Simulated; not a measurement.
A computed series for MgTe: carrier doping

Consider MgTe in the wurtzite structure (space group P6_3mc, No. 186; a = 4.576 Å, c = 7.457 Å).

Carriers are added at fixed cell with a uniform background; the Fermi–Dirac width is that of 300 K.

All numbers come from plane-wave PAW DFT at the r2SCAN level (unnamed code 500 eV), spin-orbit coupling left out.

Notes on the quantities. Fermi level from band edge: Fermi level relative to the doped band's edge (positive inside the band; to 0.05 eV).

```tsv
change	Fermi level from band edge	gap between the host's bands
undoped	–	3.16 eV
electrons 1.0×10^21 cm⁻³	+0.55 eV	3.14 eV
electrons 3.0×10^21 cm⁻³	+0.70 eV	3.09 eV
electrons 5.0×10^21 cm⁻³	+0.85 eV	3.05 eV
holes 1.0×10^21 cm⁻³	+0.10 eV	3.20 eV
holes 3.0×10^21 cm⁻³	+0.25 eV	3.28 eV
holes 5.0×10^21 cm⁻³	+0.35 eV	3.36 eV
```

Carriers are added with a uniform compensating background; total energy and stress of such cells depend on the potential's zero and are not compared; many-body gap narrowing is missing at this level. With Te present, leaving out spin-orbit coupling can change the band edges. No phonon test of stability was made.
